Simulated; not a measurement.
# Defect calculation: In on the Si site + Si interstitial in silicon

Calculation: PBE, PAW (plane waves to 420 eV). A 2×2×2 supercell of 64 sites was used; the energies come from a 2×2×2 shifted sampling of its zone. Sites at the start: the Si site; void 2.37 Å away. Charged cells carry a point-charge image correction with potential alignment at far atoms. Dielectric constants: PBE linear response of the host. Host gap at this level: 0.61 eV. These values are not converged in cell size to better than tenths of an eV. PBE underestimates the host's gap, which shifts levels and can delocalise carriers. Spin–orbit coupling is left out, which matters for these heavy elements. Each state is the lowest found from its start.

Formation energies E_f are given with the Fermi level at the valence-band maximum. Chemical conditions: host crystal and elements as references (Δμ(In) = 0.00 eV; In taken from its element, since no compound that bounds it was computed at this level; only phases computed here count, gases as isolated molecules at 0 K). Reference phases: In: tetragonal indium.

```tsv
charge	moment (μB)	point group	largest move off a lattice site (Å)	image correction with alignment (eV)	E_f, host crystal and elements as references (eV)
+1	not spin-polarised	C3v	0.57	0.41	3.37
0†	quenched	–	0.61	0.00	4.02
−1†	not spin-polarised	–	0.48	-0.17	–
```

† Not settled in this cell, so no level is given: charge 0: a level filled in part, carriers not clearly localised, level within 0.1 eV of a band edge or past it; charge −1: carriers not clearly localised, level within 0.1 eV of a band edge or past it.

Point groups are those of the whole cell at tolerances of 0.03 and 0.1 Å ("near" where only the looser one holds); none is given for unsettled states.

Starting moments that weren't kept: charge 0 began with 1 μB and ended with 0.0.

Flagged in the runs: a strain field that reaches the edge of the cell.
